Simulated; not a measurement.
**InP: alloy series**

The parent structure is InP in the zinc blende structure (space group F-43m, No. 216; a = 5.9595 Å).

The other end (x = 1) is AlP in the zinc blende structure (space group F-43m, No. 216): 20.89 Å³/atom, gap 1.63 eV.

Al replaces a fraction x of In; each row is one arrangement (x, atoms in the cell, starting space group or random), fully relaxed.

Level of theory: PBE, no spin-orbit coupling.

Notes on the quantities. bowing parameter b of this ordering: Eg = [1−x] Eg[0] + x Eg[1] − b x [1−x]; deviation of the volume from the linear: Vegard-type) interpolation.

```json
[
 {"case": "base", "shortest interatomic distance": "258.1 pm", "bowing parameter b of this ordering": "–", "mixing energy": "–", "deviation of the volume from the linear": "–"},
 {"case": "x(Al) = 0.25, 8 atoms, Cm", "shortest interatomic distance": "238.3 pm", "bowing parameter b of this ordering": "-1.1 eV", "mixing energy": "+13 meV/atom", "deviation of the volume from the linear": "-0.6 %"},
 {"case": "x(Al) = 0.25, 8 atoms, P-4m2", "shortest interatomic distance": "242.3 pm", "bowing parameter b of this ordering": "-1.1 eV", "mixing energy": "+14 meV/atom", "deviation of the volume from the linear": "-0.6 %"},
 {"case": "x(Al) = 0.25, 8 atoms, I-42m", "shortest interatomic distance": "239.6 pm", "bowing parameter b of this ordering": "-1.6 eV", "mixing energy": "+5 meV/atom", "deviation of the volume from the linear": "-0.8 %"},
 {"case": "x(Al) = 0.5, 8 atoms, I-42d", "shortest interatomic distance": "238.8 pm", "bowing parameter b of this ordering": "-2.5 eV", "mixing energy": "+2 meV/atom", "deviation of the volume from the linear": "-1.1 %"},
 {"case": "x(Al) = 0.5, 4 atoms, R3m", "shortest interatomic distance": "237.0 pm", "bowing parameter b of this ordering": "-1.5 eV", "mixing energy": "+30 meV/atom", "deviation of the volume from the linear": "-0.7 %"},
 {"case": "x(Al) = 0.75, 8 atoms, P-4m2", "shortest interatomic distance": "238.8 pm", "bowing parameter b of this ordering": "-1.4 eV", "mixing energy": "+14 meV/atom", "deviation of the volume from the linear": "-0.6 %"},
 {"case": "x(Al) = 0.75, 8 atoms, Amm2", "shortest interatomic distance": "236.2 pm", "bowing parameter b of this ordering": "-0.5 eV", "mixing energy": "+19 meV/atom", "deviation of the volume from the linear": "-0.6 %"}
]
```

These are small ordered cells, not random alloys; other orderings at the same x differ. Whether these cells are dynamically stable was not tested.
